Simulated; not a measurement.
## InSe: In → As

Consider InSe in the beta-GaS type structure (space group P6_3/mmc, No. 194; a = 4.0162 Å, c = 16.9265 Å; layered, stacked along the Cartesian z axis).

Modification: every In is replaced by As; the structure is relaxed again.

Calculations: r2SCAN+rVV10/PAW, spin-orbit coupling left out, earlier PAW set. Settings: 15×15×3 k-points, 0.05 eV Fermi–Dirac smearing, for the changed cell.

```
quantity                           base             changed     shift
-------------------  ------------------  ------------------  --------
lattice parameter a             4.016 Å             3.482 Å  -0.534 Å
c/a ratio                         4.215               5.166   +0.9519
space group          P6_3/mmc (No. 194)  P6_3/mmc (No. 194)         –
band gap                        0.85 eV                zero         –
```

Final structure:

```xyz
8
Lattice="3.4821 0.0000 0.0000 -1.7411 3.0156 0.0000 0.0000 0.0000 17.9902" Properties=species:S:1:pos:R:3 pbc="T T T"
As     0.0000     2.0104    12.0755
As     1.7411     1.0052     3.0804
As     1.7411     1.0052     5.9147
As     0.0000     2.0104    14.9098
Se     0.0000     2.0104     1.4771
Se     1.7411     1.0052    10.4722
Se     1.7411     1.0052    16.5131
Se     0.0000     2.0104     7.5180
```

Stability against distortions was not tested. As relaxed here, AsSe is a hypothetical phase, not in the database extracts checked. The final runs are not spin-polarised. The cell changed shape markedly on relaxing, but AsSe kept the parent's space group and bonding pattern: each As has three Se neighbours and one As neighbour.
